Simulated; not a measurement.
Base system: Mg2Sn (space group Fm-3m, No. 225; a = 6.818 Å; relaxed with 0.1 eV smearing). Axes: x, y, z lie along the cube axes.

Computed with PBE (PAW; 420 eV plane waves; without spin-orbit coupling).

It is then changed as follows: uniaxial strain ε_zz = −2.50 %, all other strain components held at zero; the atoms relax in the strained cell.

Predict the stress tensor and what it implies for the stiffness.

Stress of the strained cell less that of the base (GPa, compression positive):
```
    0.7     0.0     0.0
    0.0     0.7     0.0
    0.0     0.0     1.8
```

Then −Δσ_ii/ε with ε = -0.0250 gives secant stiffness values (nonlinear terms included at this strain): C33 ≈ 73 GPa, C13 ≈ 28 GPa and C23 ≈ 28 GPa.

No phonon test of stability was made.
